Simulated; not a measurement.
A run: Sc with a change (uniaxial strain ε_xx = +1.00 %); PBE (PAW, no spin-orbit coupling).

Input:

Input:
```yaml
crystal:
  lattice:
    - [3.3511232409, 0, 0]
    - [-1.6755616204, 2.8734236216, 0]
    - [0, 0, 5.1859977037]
  atoms:
    - { symbol: Sc, position: [0.6666666667, 0.3333333333, 0.75] }
    - { symbol: Sc, position: [0.3333333333, 0.6666666667, 0.25] }
basis: { ecutwfc: 420, ecutrho_ratio: 4, xc_grid: 2, fft_grid_basis: typed }
kpoints: { mp_grid: { grid: [20, 20, 11] } }
hamiltonian:
  xc: pbe
  dispersion: none
  pseudopotentials: { kind: paw }
scf: { occupations: { method: fermi_dirac, width: 0.1 }, convergence: { dr2_threshold: 0.0000000002 } }
relax: { f_tol: 0.005, max_steps: 50 }
output: { forces: true, stress: true }
checkpoint: { write: state.ck, write_every: 1000 }
```

Output (explanatory and most iteration lines left out):

```
Relaxation: its limit of steps is 50 (relax.max_steps)
Pseudopotential: Sc, paw, valence charge 11
Crystal: 2 atoms, lattice volume = 49.937 Å³
Basis set: ecut = 420 eV, 977 PW (Γ), exchange–correlation on 48×48×72 points (8 copies of the dense FFT grid, shifted against one another)
Bands: 15, of which v1, the nominal top of the filled ones, is band 11 counted from 1 (10 counted from 0)
Symmetry: 8 space group operations
Space group: Cmcm (ITA 63), of the structure as read, at distance tolerance 3.7e-5 Å
k-points: 666 of 4400
Functional: x = pbe(κ = 0.804, μ = 0.2195149727645171), c = pbe(β = 0.06672455060314922)
SCF iter   1: F=—  HF=-4271.682480 eV  |F-HF|=—  |Δ(HF+E_count)|=         —  Δρ=1.80e-3  dr2=1.49e-3  ethr=1.77e-3  ⟨swp⟩=3.1  Hψ=40999  notcnv=0
SCF iter   2: F=—  HF=-4271.681844 eV  |F-HF|=—  |Δ(HF+E_count)|=   6.36e-4  Δρ=1.11e-3  dr2=6.49e-4  ethr=6.77e-6  ⟨swp⟩=1.2  Hψ=16177  notcnv=0
SCF 1 converged in 7 iterations: F = -4271.681852 eV  dr2 = 1.92e-11
relax step   1: F+E_penalty+E_count = -4271.68185239 eV  Δ(F+E_penalty+E_count) = +0.000e0 eV  max|allowed force component| = 1.871e-2 eV/Å  Δτ_max = 0.0000 Å  (7 SCF iters, accepted)
Crystal: 2 atoms, lattice volume = 49.937 Å³
SCF iter   1: F=—  HF=-4271.682002 eV  |F-HF|=—  |Δ(HF+E_count)|=         —  Δρ=2.70e-4  dr2=3.40e-5  ethr=1.33e-7  ⟨swp⟩=2.0  Hψ=38902  notcnv=0
SCF iter   2: F=—  HF=-4271.681956 eV  |F-HF|=—  |Δ(HF+E_count)|=   4.59e-5  Δρ=1.27e-4  dr2=4.72e-6  ethr=1.33e-7  ⟨swp⟩=2.6  Hψ=15481  notcnv=0
SCF 2 converged in 6 iterations: F = -4271.681957 eV  dr2 = 1.83e-13
relax step   2: F+E_penalty+E_count = -4271.68195692 eV  Δ(F+E_penalty+E_count) = -1.045e-4 eV  max|allowed force component| = 6.335e-3 eV/Å  Δτ_max = 0.0085 Å  (6 SCF iters, accepted)
Crystal: 2 atoms, lattice volume = 49.937 Å³
SCF iter   1: F=—  HF=-4271.682013 eV  |F-HF|=—  |Δ(HF+E_count)|=         —  Δρ=6.83e-5  dr2=2.17e-6  ethr=9.96e-8  ⟨swp⟩=2.9  Hψ=25676  notcnv=0
SCF iter   2: F=—  HF=-4271.681971 eV  |F-HF|=—  |Δ(HF+E_count)|=   4.20e-5  Δρ=3.23e-5  dr2=3.05e-7  ethr=9.87e-9  ⟨swp⟩=1.0  Hψ=15318  notcnv=0
SCF 3 converged in 6 iterations: F = -4271.681971 eV  dr2 = 4.51e-14
relax step   3: F+E_penalty+E_count = -4271.68197060 eV  Δ(F+E_penalty+E_count) = -1.368e-5 eV  max|allowed force component| = 8.472e-6 eV/Å  Δτ_max = 0.0022 Å  (6 SCF iters, accepted)
SCF converged after 6 iterations
Free energy (F): -4271.681971 eV
Internal energy: -4271.556019 eV  (E = F + TS)
E sigma→0 (E₀):  -4271.618995 eV
Entropy (-TS):   -0.125952 eV (-62.976 meV/atom)
Fermi energy:    9.108086 eV
--- Forces (eV/Å), atoms counted from 1 ---
  atom   1  Sc    -0.00000000    -0.00000847    -0.00000000
  atom   2  Sc     0.00000000     0.00000847     0.00000000
--- Stress (GPa, compression-positive) ---
       -0.948017       0.000000      -0.000000
        0.000000      -0.366181       0.000000
       -0.000000       0.000000      -0.278077
  P = ⅓ Tr σ = -0.5308 GPa (-5.308 kbar)
--- Relaxed structure (3 steps of the walk, 3 accepted, 0 SCFs on fresh bases) ---
  atoms:
    - { symbol: Sc, position: [0.6677686106344969, 0.3355372212689937, 0.75] }
    - { symbol: Sc, position: [0.332231389365503, 0.6644627787310061, 0.25] }
```

Whether these cells are dynamically stable was not tested. The final runs are not spin-polarised. The cell was made from Sc in the hcp (Mg type) structure (space group P6_3/mmc, No. 194) by this change: uniaxial strain ε_xx = +1.00 %.
